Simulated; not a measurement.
Surface: Si(100) surface of dimers buckled in the p(2x2) pattern, one row of 4 dimers, 5 layers, bottom layer H-capped and fixed; cell 7.7 x 15.3 Å; about 6 Å thick over the host's atoms, 24 atoms held; the lower dihydride is canted and the layers over it are shifted sideways by a few tenths of an Å, alike in all states. All values below come from PBE-D3(BJ) (plane waves to 420 eV, PAW). Sampling: 2x1x1 k points. The slab states were run without spin polarisation. No spin-orbit coupling. No Hubbard U. A thicker slab, a larger cell or a denser mesh can move such energies by a tenth of an eV or more. All energies are electronic energies at 0 K, without vibrations. Each state was relaxed from one prepared geometry.

One WF6 a cell is brought to Si(100) with buckled dimers. Relaxed result near the molecule:

```csv
atom,x (Å),y (Å),z (Å)
Si(30),3.824,8.322,7.206
W(a0),5.865,9.211,10.723
F(a1),5.039,8.019,9.509
F(a2),6.689,10.403,11.874
F(a3),7.343,8.080,10.772
F(a4),4.348,10.288,10.613
F(a5),5.101,8.284,12.144
F(a6),6.602,10.104,9.253
```

What is the adsorption energy against the free WF6 and the slab before, and how much of it is dispersion?

-0.47 eV (negative: bound); the D3 term gives -0.40 eV of it. Its closest contacts to the rest of the cell: F(a1)...Si(30) 2.62 Å, F(a4)...Si(31) 3.33 Å, F(a6)...Si(34) 3.43 Å.
